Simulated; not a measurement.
We look at the formation energy of ZnCu (CsCl type, Pm-3m) from the elements. Reaction: Zn (hcp) + Cu (fcc) → ZnCu (CsCl type). Negative: the products are lower in energy. The value is per atom of the solid.

ZnCu (CsCl type, Pm-3m), 2 atoms in the cell; spin state with PBE: run without spin, k-point mesh 16×16×16 on the run's own vectors.
```xyz
2
Lattice="2.9638 0.0000 0.0000 0.0000 2.9638 0.0000 0.0000 0.0000 2.9638" Properties=species:S:1:pos:R:3 pbc="T T T"
Zn     1.4819     1.4819     1.4819
Cu     0.0000     0.0000     0.0000
```

Zn (hcp, P6₃/mmc), 2 atoms in the cell, k-point mesh 30×30×12 on the run's own vectors. Conventional cell: a = 2.647 Å, b = 2.647 Å, c = 5.025 Å, α = 90.00°, β = 90.00°, γ = 120.00°.

Cu (fcc, Fm-3m), 1 atom in the cell; spin state with PBE: run without spin, k-point mesh 28×28×28 on the run's own vectors. Conventional cell: a = b = c = 3.6292 Å, α = β = γ = 90.00°.

All numbers come from an electronic-structure code, plane waves with PAW, its PAW set soft_1, cutoff 500 eV. The structures are at rest with PBE; other levels are single points on them. Neutral cells; Fermi-Dirac smearing of at most 0.10 eV in the solids, energies taken to zero width. The lattices are those relaxed with PBE, so at other levels the solids can be strained. A dispersion term (D3(BJ), or D4 for r2SCAN) was computed beside these levels and is taken off wherever the name lacks it. No zero-point or thermal terms.

Question: Estimate the value that r2SCAN returns for this input.

Answer: -0.11 eV/atom, for Zn (hcp) + Cu (fcc) → ZnCu (CsCl type).
